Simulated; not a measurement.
# CdSe under load (space group P6_3mc): band-edge transport data

Consider the following.

```
CELL_PARAMETERS angstrom
      4.36790     0.00000     0.00000
     -2.18395     3.78271     0.00000
      0.00000     0.00000     7.12534
ATOMIC_POSITIONS crystal
  Cd 0.33333 0.66667 0.99953
  Cd 0.66667 0.33333 0.49953
  Se 0.33333 0.66667 0.37547
  Se 0.66667 0.33333 0.87547
```

All values below come from PBE with spin-orbit coupling, rigid bands (plane waves, PAW). Condition of this run: hydrostatic pressure of -2.1 GPa (compression positive) (the target of the relaxation). Cell: cell and atoms relaxed with PBEsol, then loaded as said.

band gap: 0.45 eV
electron conductivity mass (300 K, dilute): 0.070 (x), 0.070 (y), 0.066 (z) mₑ
hole conductivity mass (300 K, dilute): 0.97 (x), 0.97 (y), 1.18 (z) mₑ
effective density of states N_c (300 K): 3.9e17 cm⁻³
effective density of states N_v (300 K): 2.6e19 cm⁻³
density-of-states mass, electrons: 0.062 mₑ
density-of-states mass, holes: 1.01 mₑ
Seebeck coefficient, n-type 1e19 cm⁻³, 300 K: -50 μV/K
best n-type power factor at 300 K for τ = 10 fs (best axis; densities from 1e16 to 1e21 cm⁻³ tried, whether or not they can be reached): 0.94 μW/(cm·K²) at 1e18 cm⁻³
Seebeck coefficient, p-type 1e19 cm⁻³, 300 K: 323 μV/K
best p-type power factor at 300 K for τ = 10 fs (best axis; densities from 1e16 to 1e21 cm⁻³ tried, whether or not they can be reached): 5.6 μW/(cm·K²) at 1e20 cm⁻³

Rigid bands; masses and Seebeck coefficients take one relaxation time τ for all states and one kind of carrier; polarons and phonon drag are left out. Geometry: cell and atoms relaxed with PBEsol.
